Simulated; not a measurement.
A periodic cell of Be (hcp) whose third vector is tilted, so that it holds one planar fault; atoms relaxed along the normal.

```xyz
16
Lattice="2.2648 0.0000 0.0000 0.0000 3.5614 0.0000 0.5662 0.0000 15.6908" Properties=species:S:1:pos:R:3 pbc="T T T"
Be     1.1324     0.0000     0.6762
Be     1.1324     1.7807    15.0146
Be     0.0000     0.0000    14.2740
Be     0.0000     1.7807     1.4168
Be     1.1324     0.0000     4.6129
Be     1.1324     1.7807     3.3125
Be     0.0000     0.0000     2.6593
Be     0.0000     1.7807     5.2539
Be     1.1324     0.0000     8.4956
Be     1.1324     1.7807     7.1952
Be     0.0000     0.0000     6.5522
Be     0.0000     1.7807     9.1386
Be     1.1324     0.0000    12.3783
Be     1.1324     1.7807    11.0779
Be     0.0000     0.0000    10.4369
Be     0.0000     1.7807    13.0315
```

k-points: Γ-centred 18×11×3 mesh; occupations: Fermi-Dirac, 0.10 eV; spin polarisation not allowed. Spin-orbit coupling is left out.

**Question.** By how much is the crystal slipped, and what fault energy does PBE give against the unslipped cell?

**Answer.** On the prismatic {10-10} plane the upper crystal moved by 3/12 of 1/3<11-20>, a shift of (0.57, 0.00) Å; the fault energy is 650 mJ/m² at the held height of the stack.
